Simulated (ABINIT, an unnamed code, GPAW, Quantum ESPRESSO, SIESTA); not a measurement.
**Code comparison for YHg2 (P6/mmm, 3 atoms in the cell)**

Self-consistent single point.

```
YHg2
1.0
    4.80153     0.00000     0.00000
   -2.40077     4.15825     0.00000
    0.00000     0.00000     3.43464
Y Hg
1 2
Direct
  0.00000   0.00000   0.00000
  0.33333   0.66667   0.50000
  0.66667   0.33333   0.50000
```

All programs got the same cell, k-point mesh and kind of occupations (in the unnamed code's words: kpoints.mp_grid.grid = 9 9 11; scf.occupations.method = fermi_dirac; scf.occupations.width = 0.136 eV); potentials, basis and cutoffs are each program's usual ones.

```csv
code,model,pressure (GPa),k-points,cutoff
Quantum ESPRESSO,"PBEsol, GBRV 1.5 ultrasoft (PBESOL) pseudopotentials",1.02,72,40 Ry
unnamed code,"PBEsol, PAW files made with PBE",0.95,72,420 eV
GPAW,"PBEsol, GPAW PAW datasets PBEsol (made by gpaw-setup)",1.45,72,550 eV
SIESTA,"GGA PBEsol, numerical atomic orbitals DZP, PseudoDojo PBEsol standard norm-conserving potentials (rewritten from UPF to PSML)",-3.94,446,grid 300 Ry
ABINIT,"PBEsol, norm-conserving pseudopotentials (PseudoDojo nc-sr-04 PBEsol standard)",0.88,72,72 Ry
```

The spread over the programs that give each value: pressure within 5.39 GPa.

The starting cell comes from a database of computed structures (which also holds hypothetical and non-ambient phases and stackings), without a prior relaxation at this level. Its lattice was rescaled by a random factor within 2.5 % of one. On the unnamed code's run: Spin-orbit coupling is off.

**Question.** Why do the programs differ, and what cannot be compared?

**Answer.** Differences of this kind can come from the potentials, where these differ, and from what each basis and cutoff leave unconverged. The valence holds different numbers of electrons (Quantum ESPRESSO 35, the unnamed code 51, GPAW 47, SIESTA 51, ABINIT 51). The zero of total energies and Fermi levels follows the potentials and each program's conventions, so they are not compared here. SIESTA uses small atom-centred bases, whose incompleteness enters pressures, forces and empty levels differently from a plane-wave cutoff. The unnamed code's pressure is given at a fixed set of plane waves, as the other plane-wave codes print theirs; with its correction for the finite basis it is 0.99 GPa. The programs reduce the same mesh by symmetry to different extents, which changes the work and not the result. In the pressure, SIESTA (by 4.93) lies more than 1 GPa from the median of the plane-wave programs.

Left out of this page: Elk and FLEUR (not drawn, or without a comparable value).

Keys are those of the unnamed code.
